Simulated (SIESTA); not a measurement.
## SIESTA run on AlN (P6_3mc, 8 atoms in the cell): self-consistent single point

Method of the run: LDA PW92, numerical atomic orbitals DZP, PseudoDojo LDA standard norm-conserving potentials (rewritten from UPF to PSML) (SIESTA 5.4.2).

Input as run:

```
# files in the folder: Al.psml N.psml (PseudoDojo LDA standard)
SystemName  AlN
SystemLabel siesta

NumberOfAtoms                8
NumberOfSpecies              2
%block ChemicalSpeciesLabel
  1 13 Al
  2 7 N
%endblock ChemicalSpeciesLabel
LatticeConstant              3.090347 Ang
%block LatticeVectors
     1.000000000    0.000000000    0.000000000
    -0.500000162    0.866025401    0.000000000
     0.000000000    0.000000000    3.273744340
%endblock LatticeVectors
AtomicCoordinatesFormat      Ang
%block AtomicCoordinatesAndAtomicSpecies
     0.000000000    0.000000000    0.000000000  1
     0.000000000    0.000000000    5.058503000  1
     1.545174879    0.892105441    7.589575561  1
    -0.000001879    1.784213559    2.531072561  1
     0.000000000    0.000000000    8.216627593  2
     0.000000000    0.000000000    3.158124593  2
     1.545174879    0.892105441    5.698808310  2
    -0.000001879    1.784213559    0.640305310  2
%endblock AtomicCoordinatesAndAtomicSpecies

XC.functional                LDA
XC.authors                   PW92
PAO.BasisSize                DZP
PAO.EnergyShift              0.005 Ry
MeshCutoff                   400 Ry
%block kgrid.MonkhorstPack
   10   0   0  0.0
    0  10   0  0.0
    0   0   3  0.0
%endblock kgrid.MonkhorstPack
OccupationFunction           FD
ElectronicTemperature        0.1 eV

MaxSCFIterations             150
SCF.Mixer.Method             Broyden
SCF.Mixer.Weight             0.25
SCF.Mixer.History            8
SCF.DM.Tolerance             1.0E-04
Diag.ParallelOverK           true
WriteForces                  true
```

The program printed (abridged):

```
reinit: Reading from file input.fdf

reinit: System Name: AlN
reinit: System Label: siesta

coor:   Atomic-coordinates input format  =     Cartesian coordinates
coor:                                          (in Angstroms)

siesta: Atomic coordinates (Bohr) and species
siesta:      0.00000   0.00000   0.00000  1        1
siesta:      0.00000   0.00000   9.55919  1        2
siesta:      2.91996   1.68583  14.34222  1        3
siesta:     -0.00000   3.37167   4.78303  1        4
siesta:      0.00000   0.00000  15.52718  2        5
siesta:      0.00000   0.00000   5.96799  2        6
siesta:      2.91996   1.68583  10.76919  2        7
siesta:     -0.00000   3.37167   1.21000  2        8

siesta: System type = bulk

initatomlists: Number of atoms, orbitals, and projectors:      8   104   104

siesta: ******************** Simulation parameters ****************************
redata: Spin configuration                          = none
redata: Time-Reversal Symmetry                      = T
redata: Number of Atomic Species                    =        2
redata: Mesh Cutoff                                 =   400.0000 Ry
redata: Net charge of the system                    =     0.0000 |e|
redata: Min. number of SCF Iter                     =        0
redata: Max. number of SCF Iter                     =      150
redata: SCF convergence failure will abort job
redata: SCF mix quantity                            = Hamiltonian
redata: Mix DM or H after convergence               =   F
redata: Recompute H after scf cycle                 =   F
redata: Mix DM in first SCF step                    =   T
redata: No kicks to SCF
redata: DM Mixing Weight for Kicks                  =     0.5000
redata: Require Harris convergence for SCF          =   F
redata: Harris energy tolerance for SCF             =     0.000100 eV
redata: Require DM convergence for SCF              =   T
redata: DM tolerance for SCF                        =     0.000100
redata: Require EDM convergence for SCF             =   F
redata: EDM tolerance for SCF                       =     0.001000 eV
redata: Require H convergence for SCF               =   T
redata: Hamiltonian tolerance for SCF               =     0.001000 eV
redata: Require (free) Energy convergence for SCF   =   F
redata: (free) Energy tolerance for SCF             =     0.000100 eV
redata: Using DFT-D3 dispersion                     =   F
redata: Using Saved Data (generic)                  =   F
redata: Method of Calculation                       = Diagonalization
redata: Electronic Temperature                      =  1160.4518 K
redata: Number of TDED substeps                     =        3
redata: Dynamics option                             = Single-point calculation
redata: Save all siesta data in one NC              =   F
redata: ***********************************************************************

%block SCF.Mixers
  Broyden
%endblock SCF.Mixers

%block SCF.Mixer.Broyden
  # Mixing method
  method broyden

  # Mixing options
  weight 0.2500
  weight.linear 0.2500
  weight.prime 0.2500
  history 8
%endblock SCF.Mixer.Broyden

DM_history_depth set to one: no extrapolation allowed by default for geometry relaxation
Size of DM history Fstack: 1
Total number of electrons:    32.000000
Total ionic charge:    32.000000

* ProcessorY, Blocksize:    1  64

* Orbital distribution balance (max,min):   104   104

k-point displ. along   1 input, could be:     0.00    0.50
k-point displ. along   2 input, could be:     0.00    0.50
 Kpoints in:          180 . Kpoints trimmed:          167

siesta: k-grid: Number of k-points = 167
siesta: k-points from Monkhorst-Pack grid
siesta: k-cutoff (effective) =    15.176 Ang
siesta: k-point supercell and displacements
siesta: k-grid:    10     0     0      0.000
siesta: k-grid:     0    10     0      0.000
siesta: k-grid:     0     0     3      0.000

diag: Algorithm                                     = D&C
diag: Parallel over k                               =   F
diag: Use parallel 2D distribution                  =   F
diag: Parallel block-size                           = 64
diag: Parallel distribution                         =     1 x     1
diag: Used triangular part                          = Lower
diag: Absolute tolerance                            =  0.100E-15
diag: Orthogonalization factor                      =  0.100E-05
diag: Memory factor                                 =  1.0000

superc: Internal auxiliary supercell:     9 x     9 x     3  =     243
superc: Number of atoms, orbitals, and projectors:   1944  25272  25272

                        Single-point calculation

superc: Internal auxiliary supercell:     9 x     9 x     3  =     243
superc: Number of atoms, orbitals, and projectors:   1944  25272  25272

outcell: Unit cell vectors (Ang):
        3.090347    0.000000    0.000000
       -1.545174    2.676319    0.000000
        0.000000    0.000000   10.117006

outcell: Cell vector modules (Ang)   :    3.090347    3.090347   10.117006
outcell: Cell angles (23,13,12) (deg):     90.0000     90.0000    120.0000
outcell: Cell volume (Ang**3)        :     83.6753
new_DM -- step:     1
Initializing Density Matrix...

Attempting to read DM from file... Failed...
DM filled with atomic data:

InitMesh: MESH = 36 x 36 x 128 = 165888
InitMesh: Mesh cutoff (required, used) =   400.000   442.403 Ry

stepf: Fermi-Dirac step function

        iscf     Eharris(eV)        E_KS(eV)     FreeEng(eV)     dDmax    Ef(eV) dHmax(eV)
   scf:    1    -1345.305986    -1385.452975    -1385.452975  1.528002 -8.750390  8.854867
   scf:    2    -1401.794904    -1395.172733    -1395.172733  0.130906 -7.078981  2.964720
   scf:    3    -1396.756492    -1396.363533    -1396.363533  0.069063 -6.492131  0.078828
   scf:    4    -1396.368561    -1396.366684    -1396.366684  0.025064 -6.546650  0.055445
   scf:    5    -1396.367178    -1396.367053    -1396.367053  0.007016 -6.527255  0.015329
   scf:    6    -1396.367375    -1396.367240    -1396.367240  0.007385 -6.519170  0.001630
   scf:    7    -1396.367242    -1396.367241    -1396.367241  0.000354 -6.518890  0.001170
   scf:    8    -1396.367242    -1396.367242    -1396.367242  0.000116 -6.518852  0.000756
   scf:    9    -1396.367242    -1396.367242    -1396.367242  0.000066 -6.518838  0.000489

SCF Convergence by DM+H criterion
max |DM_out - DM_in|         :     0.0000656878
max |H_out - H_in|      (eV) :     0.0004889000
SCF cycle converged after 9 iterations

Using DM_out to compute the final energy and forces

siesta: E_KS(eV) =            -1396.3672

siesta: E_KS - E_eggbox =     -1396.3672

siesta: Atomic forces (eV/Ang):
     1   -0.000018    0.000011    0.258836
     2    0.000018   -0.000011    0.258836
     3   -0.000020    0.000013   -0.069922
     4    0.000020   -0.000013   -0.069921
     5    0.000019   -0.000012    0.054772
     6   -0.000019    0.000012    0.054772
     7   -0.000019    0.000012   -0.244733
     8    0.000019   -0.000012   -0.244733
   Tot    0.000000    0.000000   -0.002093
   Max    0.258836
   Res    0.105979    sqrt( Sum f_i^2 / 3N )
   Max    0.258836    constrained

Stress tensor Voigt[x,y,z,yz,xz,xy] (kbar):       29.45       29.45       53.42        0.00       -0.00        0.00
(Free)E + p*V (eV/cell)    -1398.3224
Target enthalpy (eV/cell)    -1396.3672

siesta: Program's energy decomposition (eV):
siesta: Ebs     =      -437.334623
siesta: Eions   =      2594.797489
siesta: Ena     =       854.291973
siesta: Ekin    =       889.020295
siesta: Enl     =       -73.046534
siesta: Eso     =         0.000000
siesta: Edftu   =         0.000000
siesta: DEna    =       -14.268683
siesta: DUscf   =         4.233548
siesta: DUext   =         0.000000
siesta: Ex      =      -405.866218
siesta: Ec      =       -55.934132
siesta: Exc     =      -461.800350
siesta: Eharris =     -1396.367242
siesta: Etot    =     -1396.367242
siesta: FreeEng =     -1396.367242

siesta: Atomic forces (eV/Ang):
siesta:      1   -0.000018    0.000011    0.258836
siesta:      2    0.000018   -0.000011    0.258836
siesta:      3   -0.000020    0.000013   -0.069922
siesta:      4    0.000020   -0.000013   -0.069921
siesta:      5    0.000019   -0.000012    0.054772
siesta:      6   -0.000019    0.000012    0.054772
siesta:      7   -0.000019    0.000012   -0.244733
siesta:      8    0.000019   -0.000012   -0.244733
siesta: ----------------------------------------
siesta:    Tot    0.000000    0.000000   -0.002093

siesta: Stress tensor (static) (eV/Ang**3):
siesta:     0.018378    0.000000   -0.000000
siesta:     0.000000    0.018379    0.000000
siesta:    -0.000000    0.000000    0.033340

siesta: Cell volume =         83.675272 Ang**3

siesta: Pressure (static):
siesta:                Solid            Molecule  Units
siesta:          -0.00025449         -0.00024068  Ry/Bohr**3
siesta:          -0.02336596         -0.02209844  eV/Ang**3
siesta:         -37.43639280        -35.40560912  kBar
```

The run converged in 9 iterations.

The starting cell was generated: these elements placed on a structure prototype, without a prior relaxation; it need not be a known phase or ordering of this composition. Its lattice was rescaled by a random factor within 2.5 % of one. Values carry the incompleteness of an atom-centred basis. With a pressure of about -4 GPa the cell is away from its equilibrium volume at this level.

Cost on one core of a shared machine: roughly 3 min.
